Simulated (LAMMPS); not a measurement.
Film growth with the substrate temperature varied; first case: 160 Cd and 160 Se atoms arriving one at a time, 3 ps apart with 0.2 eV each, on 1162 Å² of the (001) face of ZnSe (zinc blende) held at 360 K.

Model: classical MD, pair style sw, file CdTeZnSeHgS0.sw (LAMMPS).

| T (K) | crystalline share | film | roughness | height | below the old surface |
|---|---|---|---|---|---|
| 360 | 0.35 | partly crystalline | 2.5 Å | 8.5 Å | 0 of 319 |
| 720 | 0.83 | crystalline | 2.0 Å | 8.2 Å | 0 of 318 |
| 1080 | 0.91 | crystalline | 1.2 Å | 7.4 Å | 2 of 314 |

Caution: growth rates of MD are many orders above those of real deposition.

Caution: the face is polar, and the species on top of the substrate isn't recorded.
